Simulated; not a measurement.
Electronic density of states of amorphous IGZO (In₆Ga₁₂Zn₆O₃₃), density 5.63 g/cm³, on a 2×2×2 Γ-centred mesh with a Gaussian width of 0.1 eV; energies count from the Fermi level, whose place inside the gap is arbitrary. Cell and mesh are small, so fine structure isn't converged. Method: PBE, scalar-relativistic without spin-orbit coupling (plane waves to 420 eV, PAW). Sampling: a 2×2×2 Γ-centred mesh; Fermi-Dirac width 0.02 eV; no spin polarisation. At PBE the levels at the filled edge of the gap are localised (band-tail or defect states).

Preparation: random packing, a CHGNet melt and quench, and a DFT relaxation. O atoms were pushed apart under 1.9 Å during the dynamics, to hinder bonds among them. It is the lowest in DFT energy of 2 quenches. It is a model cell: composition and starting density were chosen by hand, and all elements were melted together. No dispersion term was used. Its density started from a set value of 5.59 and ended at 5.63 g/cm³. The quench (nominally 170 K/ps over its main leg) was far faster than any real one, so the model tends to hold more defects than a real film. A cell of this size samples the disorder only roughly. The volume was free in the relaxation, at fixed shape. Stress components on the final sampling reach 3.2 GPa.

(E - EF (eV), states/(eV atom)): (-12.00, 0.00); (-11.90, 0.00); (-11.80, 0.00); (-11.70, 0.00); (-11.60, 0.00); (-11.50, 0.00); (-11.40, 0.00); (-11.30, 0.00); (-11.20, 0.00); (-11.10, 0.00); (-11.00, 0.00); (-10.90, 0.00); (-10.80, 0.00); (-10.70, 0.00); (-10.60, 0.00); (-10.50, 0.00); (-10.40, 0.00); (-10.30, 0.00); (-10.20, 0.00); (-10.10, 0.00); (-10.00, 0.00); (-9.90, 0.00); (-9.80, 0.00); (-9.70, 0.00); (-9.60, 0.00); (-9.50, 0.00); (-9.40, 0.00); (-9.30, 0.00); (-9.20, 0.00); (-9.10, 0.00); (-9.00, 0.00); (-8.90, 0.00); (-8.80, 0.00); (-8.70, 0.00); (-8.60, 0.00); (-8.50, 0.00); (-8.40, 0.00); (-8.30, 0.00); (-8.20, 0.00); (-8.10, 0.00); (-8.00, 0.00); (-7.90, 0.00); (-7.80, 0.00); (-7.70, 0.00); (-7.60, 0.00); (-7.50, 0.00); (-7.40, 0.05); (-7.30, 0.15); (-7.20, 0.16); (-7.10, 0.19); (-7.00, 0.23); (-6.90, 0.30); (-6.80, 0.35); (-6.70, 0.35); (-6.60, 0.38); (-6.50, 0.45); (-6.40, 0.40); (-6.30, 0.38); (-6.20, 0.42); (-6.10, 0.47); (-6.00, 0.45); (-5.90, 0.46); (-5.80, 0.57); (-5.70, 0.70); (-5.60, 0.74); (-5.50, 0.81); (-5.40, 0.97); (-5.30, 1.08); (-5.20, 1.04); (-5.10, 1.05); (-5.00, 1.15); (-4.90, 1.14); (-4.80, 1.03); (-4.70, 0.90); (-4.60, 0.79); (-4.50, 0.68); (-4.40, 0.65); (-4.30, 0.64); (-4.20, 0.61); (-4.10, 0.62); (-4.00, 0.64); (-3.90, 0.64); (-3.80, 0.59); (-3.70, 0.59); (-3.60, 0.61); (-3.50, 0.66); (-3.40, 0.65); (-3.30, 0.62); (-3.20, 0.62); (-3.10, 0.62); (-3.00, 0.63); (-2.90, 0.69); (-2.80, 0.73); (-2.70, 0.77); (-2.60, 0.78); (-2.50, 0.70); (-2.40, 0.73); (-2.30, 0.79); (-2.20, 0.75); (-2.10, 0.79); (-2.00, 0.84); (-1.90, 0.88); (-1.80, 0.88); (-1.70, 0.90); (-1.60, 0.90); (-1.50, 0.91); (-1.40, 0.92); (-1.30, 0.80); (-1.20, 0.70); (-1.10, 0.71); (-1.00, 0.70); (-0.90, 0.73); (-0.80, 0.52); (-0.70, 0.24); (-0.60, 0.21); (-0.50, 0.24); (-0.40, 0.17); (-0.30, 0.04); (-0.20, 0.00); (-0.10, 0.00); (0.00, 0.00); (0.10, 0.00); (0.20, 0.00); (0.30, 0.01); (0.40, 0.02); (0.50, 0.01); (0.60, 0.00); (0.70, 0.00); (0.80, 0.00); (0.90, 0.00); (1.00, 0.00); (1.10, 0.00); (1.20, 0.00); (1.30, 0.00); (1.40, 0.01); (1.50, 0.04); (1.60, 0.05); (1.70, 0.03); (1.80, 0.05); (1.90, 0.06); (2.00, 0.06); (2.10, 0.05); (2.20, 0.04); (2.30, 0.07); (2.40, 0.09); (2.50, 0.06); (2.60, 0.06); (2.70, 0.09); (2.80, 0.11); (2.90, 0.07); (3.00, 0.04); (3.10, 0.07); (3.20, 0.09); (3.30, 0.17); (3.40, 0.19); (3.50, 0.16); (3.60, 0.12); (3.70, 0.16); (3.80, 0.18); (3.90, 0.20); (4.00, 0.21); (4.10, 0.20); (4.20, 0.18); (4.30, 0.18); (4.40, 0.19); (4.50, 0.24); (4.60, 0.23); (4.70, 0.21); (4.80, 0.25); (4.90, 0.30); (5.00, 0.37); (5.10, 0.36); (5.20, 0.37); (5.30, 0.35); (5.40, 0.29); (5.50, 0.29); (5.60, 0.33); (5.70, 0.32); (5.80, 0.27); (5.90, 0.29); (6.00, 0.34); (6.10, 0.34); (6.20, 0.30); (6.30, 0.27); (6.40, 0.31); (6.50, 0.31); (6.60, 0.27); (6.70, 0.29); (6.80, 0.29); (6.90, 0.32); (7.00, 0.31); (7.10, 0.36); (7.20, 0.36); (7.30, 0.34); (7.40, 0.32); (7.50, 0.29); (7.60, 0.33); (7.70, 0.34)

The level gap on this mesh is 0.78 eV; the broadening fills part of it in the curve. The small peak near 0.4 eV is the bottom of the conduction band, which this mesh samples at Γ alone. The empty stretch above it comes from the coarse mesh and is no second gap.
